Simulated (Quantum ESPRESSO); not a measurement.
Output of a Quantum ESPRESSO run (abridged):

```
     Message from routine setup:
     using ibrav=0 with symmetry is DISCOURAGED, use correct ibrav instead
     G-vector sticks info
     --------------------
     sticks:   dense  smooth     PW     G-vecs:    dense   smooth      PW
     Sum        1251    1001    363                15619    11225    2487

     bravais-lattice index     =            0
     lattice parameter (alat)  =      16.4751  a.u.
     unit-cell volume          =     329.0408 (a.u.)^3
     number of atoms/cell      =            8
     number of atomic types    =            2
     number of electrons       =        31.00
     number of Kohn-Sham states=           20
     kinetic-energy cutoff     =      40.0000  Ry
     charge density cutoff     =     200.0000  Ry
     scf convergence threshold =      1.0E-11
     mixing beta               =       0.7000
     number of iterations used =            8  plain     mixing
     Exchange-correlation= SLA  PZ   NOGX NOGC
                           (   1   1   0   0   0   0   0)

     crystal axes: (cart. coord. in units of alat)
               a(1) = (   0.146809   0.084760   0.985527 )
               a(2) = (  -0.146809   0.084760   0.985527 )
               a(3) = (   0.000000  -0.169521   0.985527 )

     reciprocal axes: (cart. coord. in units 2 pi/alat)
               b(1) = (  3.405774  1.966325  0.338229 )
               b(2) = ( -3.405774  1.966325  0.338229 )
               b(3) = (  0.000000 -3.932650  0.338229 )

     ./b_lda_v1.4.uspp.F.UPF
     Pseudo is Ultrasoft + core correction, Zval =  3.0
     Using radial grid of  781 points,  4 beta functions with:
     Q(r) pseudized with  8 coefficients,  rinner =    1.100   1.100   1.100

     ./c_lda_v1.2.uspp.F.UPF
     Pseudo is Ultrasoft + core correction, Zval =  4.0
     Using radial grid of  721 points,  4 beta functions with:
     Q(r) pseudized with  8 coefficients,  rinner =    1.100   1.100   1.100

     atomic species   valence    mass     pseudopotential
     B                 3.00    10.81000     B ( 1.00)
     C                 4.00    12.01100     C ( 1.00)

      6 Sym. Ops. (no inversion) found

   Cartesian axes

     site n.     atom                  positions (alat units)
         1        B      tau(   1) = (   0.0000000  -0.0000000   0.5843089  )
         2        C      tau(   2) = (   0.0000000  -0.0000000   0.2637565  )
         3        C      tau(   3) = (   0.0000000  -0.0000000   0.7711056  )
         4        C      tau(   4) = (   0.0000000  -0.0000000   1.3120798  )
         5        C      tau(   5) = (   0.0000000  -0.0000000   1.4864885  )
         6        C      tau(   6) = (   0.0000000  -0.0000000   1.8169749  )
         7        C      tau(   7) = (   0.0000000  -0.0000000   1.9962738  )
         8        C      tau(   8) = (   0.0000000  -0.0000000   0.0853269  )

     number of k points=   189  Marzari-Vanderbilt smearing, width (Ry)=  0.0073

     Number of k-points >= 100: set verbosity='high' to print them.

     Dense  grid:    15619 G-vectors     FFT dimensions: (  75,  75,  75)

     Smooth grid:    11225 G-vectors     FFT dimensions: (  72,  72,  72)

     Initial potential from superposition of free atoms

     starting charge      30.9995, renormalised to      31.0000

     Self-consistent Calculation

     iteration #  1     ecut=    40.00 Ry     beta= 0.70
     Davidson diagonalization with overlap
     ethr =  1.00E-02,  avg # of iterations =  2.3

     total energy              =     -86.88808253 Ry
     estimated scf accuracy    <       0.50973425 Ry

     iteration #  2     ecut=    40.00 Ry     beta= 0.70
     Davidson diagonalization with overlap
     ethr =  1.64E-03,  avg # of iterations =  5.3

     total energy              =     -86.78687222 Ry
     estimated scf accuracy    <       0.77088359 Ry

     iteration #  3     ecut=    40.00 Ry     beta= 0.70
     Davidson diagonalization with overlap
     ethr =  1.64E-03,  avg # of iterations =  4.7

     total energy              =     -86.87159970 Ry
     estimated scf accuracy    <       0.66362904 Ry

   [... 10 blocks of this kind left out ...]

     iteration # 14     ecut=    40.00 Ry     beta= 0.70
     Davidson diagonalization with overlap
     ethr =  4.67E-12,  avg # of iterations =  2.7

     total energy              =     -86.99695798 Ry
     estimated scf accuracy    <          8.6E-10 Ry

     iteration # 15     ecut=    40.00 Ry     beta= 0.70
     Davidson diagonalization with overlap
     ethr =  2.77E-12,  avg # of iterations =  1.2

     End of self-consistent calculation

     Number of k-points >= 100: set verbosity='high' to print the bands.

     the Fermi energy is    10.9912 ev

!    total energy              =     -86.99695798 Ry
     estimated scf accuracy    <          8.2E-12 Ry
     smearing contrib. (-TS)   =      -0.00001192 Ry
     internal energy E=F+TS    =     -86.99694606 Ry

     The total energy is F=E-TS. E is the sum of the following terms:
     one-electron contribution =      24.65469960 Ry
     hartree contribution      =       9.12596532 Ry
     xc contribution           =     -28.37301261 Ry
     ewald contribution        =     -92.40459837 Ry

     convergence has been achieved in  15 iterations

     Forces acting on atoms (cartesian axes, Ry/au):

     atom    1 type  1   force =     0.00000000    0.00000000   -0.00594610
     atom    2 type  2   force =     0.00000000    0.00000000    0.00218999
     atom    3 type  2   force =     0.00000000   -0.00000000    0.00989472
     atom    4 type  2   force =     0.00000000    0.00000000   -0.00147023
     atom    5 type  2   force =     0.00000000    0.00000000   -0.00455699
     atom    6 type  2   force =     0.00000000    0.00000000   -0.00090999
     atom    7 type  2   force =     0.00000000    0.00000000    0.00370458
     atom    8 type  2   force =     0.00000000    0.00000000   -0.00290598

     Total force =     0.013564     Total SCF correction =     0.000009

          total   stress  (Ry/bohr**3)                   (kbar)     P=     -233.77
  -0.00154789   0.00000000   0.00000000         -227.70        0.00        0.00
   0.00000000  -0.00154789  -0.00000000            0.00     -227.70       -0.00
   0.00000000  -0.00000000  -0.00167165            0.00       -0.00     -245.91

   JOB DONE.
```

Problem. Reconstruct the input of this run.

Solution. Other spellings and defaults could give the same log, and not every line can be read from it. The input that was run (DFT, LDA (PZ), plane waves, GBRV 1.5 ultrasoft (LDA) pseudopotentials):

```fortran
&CONTROL
 calculation = 'scf',
 outdir = './out',
 pseudo_dir = './',
 tprnfor = .true.,
 tstress = .true.,
/
&SYSTEM
 ibrav = 0,
 nat = 8,
 ntyp = 2,
 ecutwfc = 40,
 ecutrho = 200,
 occupations = 'smearing',
 smearing = 'marzari-vanderbilt',
 degauss = 0.0073499,
/
&ELECTRONS
 conv_thr = 1.0e-11,
 mixing_beta = 0.7,
/
ATOMIC_SPECIES
B     10.8100  b_lda_v1.4.uspp.F.UPF
C     12.0110  c_lda_v1.2.uspp.F.UPF
CELL_PARAMETERS {angstrom}
   1.279919864     0.738962078     8.592054000
  -1.279919864     0.738962078     8.592054000
   0.000000000    -1.477924157     8.592054000
ATOMIC_POSITIONS {crystal}
B     0.197630000    0.197630000    0.197630000
C     0.089210000    0.089210000    0.089210000
C     0.260810000    0.260810000    0.260810000
C     0.443783000    0.443783000    0.443783000
C     0.502773000    0.502773000    0.502773000
C     0.614553000    0.614553000    0.614553000
C     0.675197000    0.675197000    0.675197000
C     0.028860000    0.028860000    0.028860000
K_POINTS {automatic}
12 12 12  0 0 0
```

The starting cell comes from a database of computed structures (which also holds hypothetical and non-ambient phases and stackings), without a prior relaxation at this level. Its lattice was rescaled by a random factor within 2.5 % of one. With a pressure of about -23 GPa the cell is away from its equilibrium volume at this level.
